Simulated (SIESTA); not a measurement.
SIESTA is run on Na₂SnBPO₇ (P2_1/m, 24 atoms in the cell), and the run fails. The aim is a self-consistent single point with DFT, LDA PW92, numerical atomic orbitals DZP, PseudoDojo LDA standard norm-conserving potentials (rewritten from UPF to PSML).

Cell that was meant: a = 5.4158 Å, b = 6.7652 Å, c = 9.4069 Å, α = 90.00°, β = 91.98°, γ = 90.00°.

Part of the input:

```
OccupationFunction           MP
OccupationMPOrder            0
ElectronicTemperature        116.05 K
Spin                         spin-orbit
%block DM.InitSpin
  1 0.00 0.00 0.00
  2 0.00 0.00 0.00
  3 0.00 0.00 0.00
  4 0.00 0.00 0.00
  5 0.00 0.00 0.00
  6 0.00 0.00 0.00
  7 0.00 0.00 0.00
  8 0.00 0.00 0.00
  9 0.00 0.00 0.00
  10 0.00 0.00 0.00
  11 0.00 0.00 0.00
  12 0.00 0.00 0.00
  13 0.00 0.00 0.00
  14 0.00 0.00 0.00
  15 0.00 0.00 0.00
  16 0.00 0.00 0.00
  17 0.00 0.00 0.00
  18 0.00 0.00 0.00
  19 0.00 0.00 0.00
  20 0.00 0.00 0.00
  21 0.00 0.00 0.00
  22 0.00 0.00 0.00
  23 0.00 0.00 0.00
  24 0.00 0.00 0.00
%endblock DM.InitSpin

MaxSCFIterations             150
SCF.Mixer.Method             Pulay
```

Output, abridged:

```
reinit: Reading from file input.fdf

reinit: System Name: Na2SnBPO7
reinit: System Label: na2snbpo7

NOTE on units for spin output:
{S} is the spin magnetic moment, in units of the Bohr magneton,
assuming a g-factor for the electron spin of exactly 2.
The spin magnetic moment is then numerically equal to the charge inbalance,
in units of electrons, between the spin-up and -down channels.

Reading KB projs from Na psml data
The PSML file does not contain lj projs
The PSML file does not contain lj projs

Stopping Program from Node:    0
Stopping Program from Node:    0
```

Question: From the messages shown, name the fault and mend the input.

Answer: The fault is spin-orbit coupling with scalar-relativistic potentials; here the program stops on it instead of giving results. To fix it, use fully relativistic potentials, or drop the coupling. The program stopped before any SCF iteration.

An input that runs soundly differs in these lines (not the only fix; some lines may just follow from the change or write a value another way):
```diff
-Spin                         spin-orbit
-%block DM.InitSpin
-  1 0.00 0.00 0.00
-  2 0.00 0.00 0.00
-  3 0.00 0.00 0.00
-  4 0.00 0.00 0.00
-  5 0.00 0.00 0.00
-  6 0.00 0.00 0.00
-  7 0.00 0.00 0.00
-  8 0.00 0.00 0.00
-  9 0.00 0.00 0.00
-  10 0.00 0.00 0.00
-  11 0.00 0.00 0.00
-  12 0.00 0.00 0.00
-  13 0.00 0.00 0.00
-  14 0.00 0.00 0.00
-  15 0.00 0.00 0.00
-  16 0.00 0.00 0.00
-  17 0.00 0.00 0.00
-  18 0.00 0.00 0.00
-  19 0.00 0.00 0.00
-  20 0.00 0.00 0.00
-  21 0.00 0.00 0.00
-  22 0.00 0.00 0.00
-  23 0.00 0.00 0.00
-  24 0.00 0.00 0.00
-%endblock DM.InitSpin
```

With that input, the run converged in 12 iterations: free energy E − TS -16078.9428 eV; top of the valence band (on the code's own zero) -6.98 eV; gap on the k-point mesh 1.60 eV; pressure -3.83 GPa; largest force (vector length) 0.400 eV/Å (DFT, LDA PW92, numerical atomic orbitals DZP, PseudoDojo LDA standard norm-conserving potentials (rewritten from UPF to PSML)).

On the sound input: the starting cell comes from a database of computed structures (which also holds hypothetical and non-ambient phases and stackings), without a prior relaxation at this level. Values carry the incompleteness of an atom-centred basis. With a pressure of about -4 GPa the cell is away from its equilibrium volume at this level.
